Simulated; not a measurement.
InGaP2 (R3m, No. 160, 4 atoms in the cell; start mp-1223642) was calculated with PBE0 form with 35 % exact exchange (plane waves, PAW).

Settings: plane-wave cutoff 460 eV, 8×8×8 k mesh, Fermi–Dirac smearing 0.01 eV, scalar-relativistic PAW data made under PBE.

Cell (relaxed with PBEsol):

```
GaInP2
1.0
    1.99944     1.15438     6.56147
   -1.99944     1.15438     6.56147
    0.00000    -2.30876     6.56147
In Ga P
1 1 2
Cartesian
  0.00000   0.00000   9.82829
  0.00000   0.00000  19.68327
  0.00000   0.00000  17.33483
  0.00000   0.00000   7.28608
```

### Question
Estimate the band gap that the calculation returns.

### Answer

* **band gap**: 2.76 eV (on the SCF k mesh)

Note: cell and atoms aren't relaxed at this level (largest force component 0.07 eV/Å).

Spin–orbit coupling is not included.

Static lattice: no zero-point or thermal effects.

The result took very roughly 18 core-minutes.

A start named mp-… is a Materials Project structure, which need not be a measured phase.
